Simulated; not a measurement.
The structure below was relaxed with r2SCAN (plane waves to 500 eV, PAW, without spin-orbit coupling), at pressure 4.5 GPa.

Space group I-42d (No. 122); a = 5.3599 Å, b = 5.3599 Å, c = 10.5628 Å, α = 90.00°, β = 90.00°, γ = 90.00°

| atom | site | symmetry | x | y | z |
|---|---|---|---|---|---|
| Zn | 4a | -4.. | 0.0000 | 0.0000 | 0.0000 |
| Ge | 4b | -4.. | 0.0000 | 0.0000 | 0.5000 |
| P | 8d | .2. | 0.2500 | 0.2471 | 0.3750 |

Question: Write out a cell with all atoms.

Answer: 
```xyz
16
Lattice="5.3599 0.0000 0.0000 0.0000 5.3599 0.0000 0.0000 0.0000 10.5628" Properties=species:S:1:pos:R:3 pbc="T T T"
Zn     0.0000     2.6800     2.6407
Zn     0.0000     0.0000     0.0000
Ge     2.6800     0.0000     2.6407
Ge     2.6800     2.6800     0.0000
P      4.0199     4.0354     3.9611
P      1.3400     1.3245     3.9611
P      4.0044     1.3400     1.3204
P      1.3555     4.0199     1.3204
Zn     2.6800     0.0000     7.9221
Zn     2.6800     2.6800     5.2814
Ge     0.0000     2.6800     7.9221
Ge     0.0000     0.0000     5.2814
P      1.3400     1.3555     9.2425
P      4.0199     4.0044     9.2425
P      1.3245     4.0199     6.6018
P      4.0354     1.3400     6.6018
```
This is the conventional cell.

Load acts through the strain it causes; cell and atoms are relaxed under it. Whether these cells are dynamically stable was not tested. The cell was made from ZnGeP₂ in the chalcopyrite structure (space group I-42d, No. 122) by this change: pressure 4.5 GPa.

The program is a quantum-chemistry and plane-wave code.
